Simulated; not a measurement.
This input is the reference run, a 14-atom supercell of LaB$_{6}$ (space group Pm-3m, No. 221) at its relaxed geometry, computed with plane-wave PAW DFT at the r2SCAN level (500 eV), spin-orbit coupling left out:

Input:
```yaml
crystal:
  lattice:
    - [4.1525321485, -4.1525321485, 0]
    - [0, 4.1525321485, -4.1525321485]
    - [0, 4.1525321485, 4.1525321485]
  atoms:
    - { symbol: La, position: [0, 0, 0] }
    - { symbol: La, position: [0, 0.5, 0.5] }
    - { symbol: B, position: [0.1999957385, 0.0999978693, 0.5999978693] }
    - { symbol: B, position: [0.1999957385, 0.5999978692, 0.0999978693] }
    - { symbol: B, position: [0.8000042615, 0.4000021308, 0.9000021308] }
    - { symbol: B, position: [0.8000042615, 0.9000021308, 0.4000021308] }
    - { symbol: B, position: [0.5, 0.4000021307, 0.5999978692] }
    - { symbol: B, position: [0.5, 0.9000021308, 0.0999978693] }
    - { symbol: B, position: [0.5, 0.0999978692, 0.9000021308] }
    - { symbol: B, position: [0.5, 0.5999978692, 0.4000021308] }
    - { symbol: B, position: [0.5, 0.0999978693, 0.5999978693] }
    - { symbol: B, position: [0.5, 0.5999978693, 0.0999978693] }
    - { symbol: B, position: [0.5, 0.4000021308, 0.9000021308] }
    - { symbol: B, position: [0.5, 0.9000021308, 0.4000021308] }
basis: { ecutwfc: 500, ecutrho_ratio: 4, xc_grid: 4, fft_grid_basis: typed }
kpoints: { mp_grid: { grid: [8, 8, 8] } }
hamiltonian:
  xc: r2scan
  dispersion: none
  pseudopotentials: { kind: paw }
scf: { occupations: { method: fermi_dirac, width: 0.05 }, convergence: { dr2_threshold: 0.0000000014 } }
output: { forces: true, stress: true }
checkpoint: { write: state.ck, write_every: 1000 }
```

Question: Write the input for this change: one Li atom is added in an open site, starting 1.80 Å from the nearest host atom, atoms relaxed at fixed cell.

Answer: 
Input:
```yaml
crystal:
  lattice:
    - [4.1525321485, -4.1525321485, 0]
    - [0, 4.1525321485, -4.1525321485]
    - [0, 4.1525321485, 4.1525321485]
  atoms:
    - { symbol: La, position: [0, 0, 0] }
    - { symbol: La, position: [0, 0.5, 0.5] }
    - { symbol: B, position: [0.1999957385, 0.0999978693, 0.5999978693] }
    - { symbol: B, position: [0.1999957385, 0.5999978692, 0.0999978693] }
    - { symbol: B, position: [0.8000042615, 0.4000021308, 0.9000021308] }
    - { symbol: B, position: [0.8000042615, 0.9000021308, 0.4000021308] }
    - { symbol: B, position: [0.5, 0.4000021307, 0.5999978692] }
    - { symbol: B, position: [0.5, 0.9000021308, 0.0999978693] }
    - { symbol: B, position: [0.5, 0.0999978692, 0.9000021308] }
    - { symbol: B, position: [0.5, 0.5999978692, 0.4000021308] }
    - { symbol: B, position: [0.5, 0.0999978693, 0.5999978693] }
    - { symbol: B, position: [0.5, 0.5999978693, 0.0999978693] }
    - { symbol: B, position: [0.5, 0.4000021308, 0.9000021308] }
    - { symbol: B, position: [0.5, 0.9000021308, 0.4000021308] }
    - { symbol: Li, position: [0.0833333333, 0.25, 0.3333333333] }
basis: { ecutwfc: 500, ecutrho_ratio: 4, xc_grid: 4, fft_grid_basis: typed }
kpoints: { mp_grid: { grid: [8, 8, 8] } }
hamiltonian:
  xc: r2scan
  dispersion: none
  pseudopotentials: { kind: paw }
scf: { occupations: { method: fermi_dirac, width: 0.05 }, convergence: { dr2_threshold: 0.0000000015 } }
relax: { f_tol: 0.02, max_steps: 45 }
output: { forces: true, stress: true }
checkpoint: { write: state.ck, write_every: 1000 }
```
This is the input that was run; other choices of cell and start would serve too.

In so small a cell the defect repeats every few ångströms: this is an ordered compound, not a dilute defect. The start has space group Imm2; in the run the Li atom moved to a more symmetric site (I4/mmm), which may be a saddle, since no start of lower symmetry was tried. The final runs are not spin-polarised. The defect cell is not spin-polarised.
